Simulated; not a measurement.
Fluorite PbF2 (high-temperature phase)

Calculation: dielectric-dependent PBE hybrid (plane waves, PAW).

Run with plane-wave cutoff 460 eV, 8×8×8 k mesh, Fermi–Dirac smearing 0.01 eV, exact-exchange fraction 0.301 as found, scalar-relativistic PAW data made under PBE.

Cell: measured lattice: a = b = c = 5.9306 Å, α = β = γ = 90.00°.

band gap: 6.87 eV (on the SCF k mesh)
smallest direct gap on the k points sampled: 7.00 eV
Γ–Γ gap: 12.16 eV

Note: cell and atoms aren't relaxed at this level (pressure 0.3 GPa).

Spin–orbit coupling is not included; with these elements it can move the gap by several tenths of an eV or more.

The computed numbers hold no vibrational or temperature effects.

It cost roughly 4 core-minutes of CPU time.
